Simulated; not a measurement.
**Bi2Te2Se: one layer a cell, next layer shifted by a/√3 one way, start R-3m**

Start from Bi₂Te₂Se (space group R-3m, No. 166; a = 4.304 Å, c = 30.843 Å (hexagonal axes); a cell from a computed database, its experimental status unchecked).

Perturbation: the layers are restacked (one layer a cell, next layer shifted by a/√3 one way, start R-3m; a/√3 is a third of the long diagonal of a hexagonal layer's cell, and shifts in brackets are in units of the in-plane vectors) and relaxed.

The values are results of DFT with r2SCAN+rVV10, PAW potentials and a 500 eV plane-wave cutoff, no spin-orbit coupling, not measurements. Γ-centred 9×9×9 mesh, Fermi–Dirac width 0.05 eV.

```tsv
quantity	base	changed	shift
volume per atom	32.98 Å³	35.70 Å³	+2.72 Å³
lattice parameter a	4.304 Å	4.282 Å	-0.0214 Å
c/a ratio	7.167	7.875	+0.7086
shortest interatomic distance	3.042 Å	3.037 Å	-0.005 Å
energy relative to the base (σ→0)	0 meV/atom	+25 meV/atom	+25 meV/atom
band gap	0.51 eV	0.88 eV	+0.37 eV
gap character (in this cell's own zone, which can be folded)	direct at Γ	indirect, k = (1/3, 1/3, -0.444) in the run's primitive reciprocal basis → Γ	–
width of the top valence band	1.38 eV	0.95 eV	-0.43 eV
gap between layers	–	3.99 Å	–
layer repeat distance	–	11.24 Å	–
```

Final structure:

```yaml
crystal:
  lattice:
    - [2.14111, 1.23617, 11.24105]
    - [-2.14111, 1.23617, 11.24105]
    - [0.00000, -2.47234, 11.24105]
  atoms:
    - { symbol: Te, position: [0.05921, 0.05921, 0.05921] }
    - { symbol: Bi, position: [0.77819, 0.77819, 0.77819] }
    - { symbol: Se, position: [0.50000, 0.50000, 0.50000] }
    - { symbol: Bi, position: [0.22181, 0.22181, 0.22181] }
    - { symbol: Te, position: [0.94079, 0.94079, 0.94079] }
```

With Bi and Te present, leaving out spin-orbit coupling can change the band edges. No phonon test of stability was made.
